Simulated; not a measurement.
Terminations of the (100) face of fluorite-type NiSi2 against the chemical potential of Ni. Δμ(Ni) runs from -1.06 eV (Si-rich) to 0 (Ni-rich), a span set by the bulk's formation energy against the elements alone. Competing Ni-richer silicides such as NiSi are left out; they cut off the Ni-rich part of this span, where NiSi2 is not stable. Reservoirs: fcc Ni, ferromagnetic, silicon. Values are surface energies in J/m², without vibrational terms, for relaxed 1x1 slabs, so reconstructions with larger cells are left out. Labels give the top and bottom planes; other terminations than these are not in the comparison.

Level of theory: PBE (plane waves to 420 eV, PAW).

| Δμ(Ni) (eV) | Ni / Ni (excess 1 Ni) | 2 Si / 2 Si (excess 2 Si) |
|---|---|---|
| -1.06 | 1.69 | 1.42 |
| -0.85 | 1.57 | 1.54 |
| -0.64 | 1.46 | 1.65 |
| -0.42 | 1.34 | 1.77 |
| -0.21 | 1.23 | 1.88 |
| 0.00 | 1.11 | 2.00 |
